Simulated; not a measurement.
Base system: GaP in the zinc blende structure (space group F-43m, No. 216).

```
GaP
1.0
    0.00000     2.69570     2.69570
    2.69570     0.00000     2.69570
    2.69570     2.69570     0.00000
Ga P
1 1
Direct
  0.00000   0.00000   0.00000
  0.25000   0.25000   0.25000
```

Cartesian axes are those of the cell as printed.

Calculations: Kohn–Sham DFT with the LDA functional, run with PAW and 420 eV plane waves, no spin-orbit coupling.

For the base:

- Shortest interatomic distance = 2.335 Å

It is then changed as follows: the cell is stretched by 3.00 % along z with no lateral relaxation; the atoms relax in the strained cell.

Q: Estimate the effect on the shortest interatomic distance.

A: The shortest interatomic distance grows by 0.0236 Å to 2.358 Å.

Q: What happens to the energy relative to the base?

A: The energy grows by 7.7 meV/atom.

Stability against distortions was not tested.
